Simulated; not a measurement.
O on the N site in epsilon TaN

All values below come from PBE, PAW (plane waves to 420 eV). Details: 72-site cell; 4×4×4 Γ-centred k-points; start: the N site; no spin–orbit coupling; finite-size errors of tenths of an eV; the relaxation kept the symmetry of the starting site; flagged in the runs: a host that isn't quite at rest in this cell.

Neighbours after relaxation, in Å: of the O atom: Ta 2.07, Ta 2.22, Ta 2.22, Ta 2.22, Ta 2.22.

Formation energies E_f are those of the neutral cell. Chemical conditions: N-rich (Δμ(N) = -0.67 eV, Δμ(O) = -3.40 eV, bounded by Ta3N5 (Cmcm), TaON (P2_1/c); only phases computed here count, gases as isolated molecules at 0 K); Ta-rich (Δμ(N) = -1.91 eV, Δμ(O) = -3.80 eV, bounded by Ta2N (P-31m), Ta2O5 (C2/c); only phases computed here count, gases as isolated molecules at 0 K). Reference phases: N: N2 molecule in a box, O: O2 molecule in a box.

```tsv
charge	moment (μB)	point group	largest move off a lattice site (Å)	E_f, N-rich (eV)	E_f, Ta-rich (eV)
0	not spin-polarised	C2v	0.04	2.17	1.32
```

Point groups are those of the whole cell at tolerances of 0.03 and 0.1 Å ("near" where only the looser one holds); none is given for unsettled states.

Flagged in the runs: a host that isn't quite at rest in this cell.

All states together cost around 60 core-minutes (rough).
